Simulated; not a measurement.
## The polar orthorhombic phase of HfO2 against guest size

Cells of 16 cation and 32 anion sites of HfO2, atoms and cell relaxed at PBE from the phase named, static lattice at 0 K. Energies are per cation site over the monoclinic cell of the same make-up. Metal guests replace cations. Two guests sit on neighbouring sites. A vacancy empties an O site next to the guests. Where both kinds of O site were run, the lower is taken. These are ordered model cells; other placings weren't searched.

Plane-wave PAW runs of the program, PBE at 420 eV, without spin–orbit coupling or a Hubbard term. No spin polarisation.

Radii are Shannon's six-fold crystal radii of the formal state, as pymatgen tabulates them.

This series is shown because its other rows lie near a line; not every series does.

| cell | radius (Å) | energy over monoclinic (meV) |
|---|---|---|
| with two Al and one O vacancy | 0.68 | 108 |
| with two Sc and one O vacancy | 0.89 | 89 |
| with two In and one O vacancy | 0.94 | 82 |
| with two Lu and one O vacancy | 1.00 | 81 |
| with two Y and one O vacancy | 1.04 | ? |
| with two La and one O vacancy | 1.17 | 64 |

**Question.** Fit a straight line to the 5 rows with values and predict the withheld one.

**Answer.** The means are 0.936 Å and 84.8 meV; Σ(x − x̄)(y − ȳ) = -11.25 and Σ(x − x̄)² = 0.1265, so the slope is -89.0 meV per Å, and the rows scatter about the line by 1.4 meV (root mean square). At 1.04 the line gives 84.8 + (-89.0) × (0.104) = 76 meV. The run itself gave 73 meV, -3 meV from the line.
